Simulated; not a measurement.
A geometry from early in the relaxation of the (100) surface of rock-salt TiC, V on all Ti sites of the top plane (bottom of the slab: a bare face, its two planes held).

```yaml
crystal:
  lattice:
    - [3.06391, 0.00000, 0.00000]
    - [0.00000, 3.06391, 0.00000]
    - [0.00000, 0.00000, 27.00000]
  atoms:
    - { symbol: C, position: [0.00000, 0.00000, 0.30017] }
    - { symbol: Ti, position: [0.50000, 0.50000, 0.30017] }
    - { symbol: C, position: [0.50000, 0.50000, 0.38042] }
    - { symbol: Ti, position: [0.00000, 0.00000, 0.38042] }
    - { symbol: C, position: [0.00000, 0.00000, 0.46066] }
    - { symbol: Ti, position: [0.50000, 0.50000, 0.46066] }
    - { symbol: C, position: [0.50000, 0.50000, 0.54090] }
    - { symbol: Ti, position: [0.00000, 0.00000, 0.54090] }
    - { symbol: C, position: [0.00000, 0.00000, 0.62114] }
    - { symbol: Ti, position: [0.50000, 0.50000, 0.62114] }
    - { symbol: C, position: [0.50000, 0.50000, 0.69983] }
    - { symbol: V, position: [0.00000, 0.00000, 0.69983] }
```

Slab: 12 atoms, 10.8 Å thick at the start with caps and adatoms (thin: gaps and levels are the slab's own); k 12x12x1, smearing 0.1 eV, dipole-corrected; one frame; start symmetry kept, larger cells not searched; spin-polarised, no spin-orbit, no U.

Which of the free atoms feel forces over three tenths of the largest in PBE run with an electronic-structure code, and what are they? Held atoms (counted from 1): 1, 2, 3, 4.



| atom | Fx (eV/Å) | Fy | Fz |
|---|---|---|---|
| V12 | 0.00 | 0.00 | -2.70 |
| C9 | 0.00 | 0.00 | 1.49 |
| C11 | 0.00 | 0.00 | 1.44 |
